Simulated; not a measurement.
Starting structure for Cl on the 1x1 (111) surface of fcc Ir, one in a 2x1 cell, started at the site 'hollow Ir-Ir-Ir over Ir at depth 4.4 Å'.

```
CELL_PARAMETERS angstrom
      5.47440     0.00000     0.00000
     -1.36860     2.37048     0.00000
      0.00000     0.00000    26.00000
ATOMIC_POSITIONS crystal
  Ir 0.16667 0.66667 0.37320
  Ir 0.66667 0.66667 0.37320
  Ir 0.33333 0.33333 0.45755
  Ir 0.83333 0.33333 0.45755
  Ir 0.00000 0.00000 0.54245
  Ir 0.50000 0.00000 0.54245
  Ir 0.16667 0.66667 0.62680
  Ir 0.66667 0.66667 0.62680
  Cl 0.33333 0.33333 0.70142
```

Method: PBE (plane waves to 420 eV, PAW).

Slab: 9 atoms, 6.6 Å thick at the start under the adsorbate (thin: gaps and levels are the slab's own); k 6x12x1, smearing 0.1 eV, dipole-corrected; 4 atoms held, the rest relaxed; held to the start's symmetry, so lower structures may exist; no spin, no spin-orbit, no U, no dispersion correction. Held atoms (counted from 1): 1, 2, 3, 4.

Problem. Which atoms move most when this structure relaxes, how far, and what energy is gained?

Solution. the energy falls by 0.32 eV. At the end it is bonded to Ir. In PBE it is, or lies within 0.03 eV of, the lowest of the starts that converged. Moves over a fifth of the largest (Å, atoms counted from 1):

```csv
atom,Δx,Δy,Δz
Cl9,1.37,0.79,0.44
```

Path of the relaxation:

```
step  E − E_final (eV)  largest force component (eV/Å)
----  ----------------  ------------------------------
1                0.317                           0.980
3                0.201                           0.172
5                0.176                           0.047
7                0.144                           0.150
8                0.103                           0.193
10               0.027                           0.110
12               0.003                           0.088
14               0.000                           0.009
```
